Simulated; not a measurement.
# TiAl: Al → Sc

Base system: TiAl (space group P4/mmm, No. 123; a = 2.824 Å, c = 4.071 Å).

It is then changed as follows: Sc takes the place of Al on all its sites; the structure is relaxed again.

Level of theory: PBE (plane waves to 420 eV, PAW, no spin-orbit coupling), earlier PAW set. Γ-centred 15×15×11 mesh, Fermi–Dirac width 0.05 eV, for the changed cell.

- Density = 3.75 g/cm³ (base 3.83 g/cm³)
- Lattice parameter a = 3.055 Å (base 2.824 Å)
- c/a ratio = 1.439 (base 1.441)
- Space group = P4/mmm (No. 123) (base P4/mmm (No. 123))
- Shortest interatomic distance = 3.055 Å (base 2.824 Å)
- Band gap = zero (base zero)

Final structure:

```yaml
crystal:
  lattice:
    - [3.05536, 0.00000, 0.00000]
    - [0.00000, 3.05536, 0.00000]
    - [0.00000, 0.00000, 4.39757]
  atoms:
    - { symbol: Sc, position: [0.50000, 0.50000, 0.50000] }
    - { symbol: Ti, position: [0.00000, 0.00000, 0.00000] }
```

Cost of the whole job for the changed cell (relaxation, final SCF and bands): very roughly 50 core-seconds.

Stability against distortions was not tested. As relaxed here, ScTi is a hypothetical phase, not in the database extracts checked. The final runs are not spin-polarised. An odd electron count without spin: ScTi and TiAl. ScTi has a high density of states at the Fermi level and may be magnetic at this level.

The program is a quantum-chemistry and plane-wave code.
